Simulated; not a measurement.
**PbF2 under a change: biaxial strain −1.50 %, plane normal [001], relaxed out of plane**

Consider PbF₂ in the fluorite structure (space group Fm-3m, No. 225; a = 6.001 Å). Axes: x, y, z lie along the cube axes.

It is then changed as follows: compressive biaxial strain of 1.50 % in the plane normal to [001], as in epitaxy on a mismatched substrate; the out-of-plane cell vector and the atoms relax.

Method: PBE/PAW, without spin-orbit coupling. k-mesh 10×10×10 (Γ-centred); smearing 0.05 eV (Fermi–Dirac).

| quantity | base | changed | shift |
|---|---|---|---|
| volume per atom | 18.01 Å³ | 17.72 Å³ | -0.282 Å³ |
| space group | Fm-3m (No. 225) | I4/mmm (No. 139) | – |
| shortest interatomic distance | 259.8 pm | 258.5 pm | -1.3 pm |
| energy relative to the base (free energy F) | 0 meV/atom | +2.7 meV/atom | +2.7 meV/atom |
| pressure (mean of the normal stresses, compression positive) | 0.00 GPa | 1.07 GPa | +1.065 GPa |
| band gap | 4.42 eV | 4.35 eV | -0.07 eV |
| gap character | – | indirect, k = (0.200, 0.200, -1/2) in the run's primitive reciprocal basis → X | – |
| smallest direct gap | 4.56 eV | 4.52 eV | -0.04 eV |
| out-of-plane strain | – | +1.46 % | – |
| ratio −ε⊥/ε∥ | – | 0.97 | – |
| mean in-plane stress (compression positive) | – | +1.6 GPa | – |

Final structure (turned so that z lies along the plane normal):

```
CELL_PARAMETERS angstrom
      4.17952     0.00000     0.00000
      0.00000     4.17952     0.00000
      2.08976    -2.08976     3.04406
ATOMIC_POSITIONS crystal
  Pb 0.00000 0.00000 0.00000
  F  0.75000 0.75000 0.50000
  F  0.25000 0.25000 0.50000
```

With Pb present, leaving out spin-orbit coupling can change the band edges. Whether these cells are dynamically stable was not tested. Labels are those of the standard path for the cell's own space group.
